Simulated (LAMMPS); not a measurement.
Chemical order in Si (diamond structure) with 25 % of Si sites Ge, bulk, by atom swaps with MD.

Level of theory: classical MD, pair style tersoff, file SiCGe.tersoff (SiCGe.tersoff-Si(D)-Ge) (LAMMPS).

| T (K) | Warren-Cowley parameter Ge-Si, first shell (negative: neighbours more often than at random; error set to 0.002 at least) | mean potential energy after the swaps minus that of the random start, both at T |
|---|---|---|
| 310 | 0.001 ± 0.003 | 0 meV/atom |
| 470 | -0.005 ± 0.007 | -1 meV/atom |
| 780 | 0.004 ± 0.007 | -2 meV/atom |
| 1100 | -0.006 ± 0.005 | -2 meV/atom |

No clear chemical order shows at any of these temperatures: the alloy stays close to random. The energy differences of 1 to 2 meV/atom are comparable to thermal noise and shouldn't be read as ordering energies.

Uncertainties are statistical and leave out the potential's own error.
